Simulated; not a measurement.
**CdSe: response to strain**

The parent structure is CdSe in the zinc blende structure (space group F-43m, No. 216; a = 6.1332 Å). Axes: x, y, z lie along the cube axes.

The strain is applied along z with the other cell strains held at zero (no lateral contraction), and any free atomic positions relax.

The values are results of r2SCAN, spin-orbit coupling left out, not measurements.

Notes on the quantities. energy relative to the base: free energy F.

| uniaxial strain ε_zz (%) | energy relative to the base (meV/atom) |
|---|---|
| 0 | 0.0 |
| 0.5 | 0.1 |
| 1 | 0.5 |
| 1.5 | 1.2 |
| 2 | ? |
| 2.5 | 3.4 |
| 3 | 5.0 |

Problem. Fit ΔE = Aε² + Bε³ (ε in %) to the rows shown and predict the withheld row.

Solution. Least squares on the printed values gives A = 0.494 and B = 0.020 meV/atom (largest residual 0.0 meV/atom); this predicts 2.1 meV/atom, and the run gives 2.2 meV/atom, in agreement within the rounding. B itself is not resolved by energies rounded to 0.1 meV/atom, so its sign does not show that the crystal stiffens under tension.

No phonon test of stability was made.
